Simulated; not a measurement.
Start from SiO2 in the rutile structure (space group P4_2/mnm, No. 136).

```
CELL_PARAMETERS angstrom
      4.23616     0.00000     0.00000
      0.00000     4.23616     0.00000
      0.00000     0.00000     2.69045
ATOMIC_POSITIONS crystal
  Si 0.50000 0.50000 0.50000
  Si 0.00000 0.00000 0.00000
  O  0.80699 0.80699 0.50000
  O  0.30699 0.69301 0.00000
  O  0.69301 0.30699 0.00000
  O  0.19301 0.19301 0.50000
```

The other end (x = 1) is SiS$_{2}$ in the rutile structure (space group P4_2/mnm, No. 136; a hypothetical phase, not in the database extracts checked; made of chains): 18.19 Å³/atom, gap zero; this end may not be an ambient phase.

Calculations: unnamed code, PBE, PAW, cutoff 420 eV, no spin-orbit coupling.

S replaces a fraction x of O; each row is one arrangement (x, atoms in the cell, starting space group or random), fully relaxed.

One change was made to it. Results:

| quantity | base | after |
|---|---|---|
| mixing energy (to 0.01 eV only: unlike meshes or grids) (against an end that may be hypothetical) | – | -0.04 eV/atom |
| band gap | 5.04 eV | 3.99 eV |

Name the change that was made.
A) x(S) = 0.5, 12 atoms, Pm
B) x(S) = 0.5, 12 atoms, P2_1/c
C) x(S) = 0.375, 12 atoms, Pm

B, x(S) = 0.5, 12 atoms, P2_1/c. For comparison, the mixing energy in the other runs: x(S) = 0.5, 12 atoms, Pm gives +0.25 eV/atom; x(S) = 0.375, 12 atoms, Pm gives +0.21 eV/atom.

Each cell is one ordered arrangement of few atoms, which overstates ordering effects compared with a random alloy. No phonon test of stability was made. All final runs are without spin polarisation. Under x(S) = 0.5, 12 atoms, Pm and x(S) = 0.375, 12 atoms, Pm the cell changed shape so far that it is another structure. The zero or small gap of SiS2 can change with the level of theory.
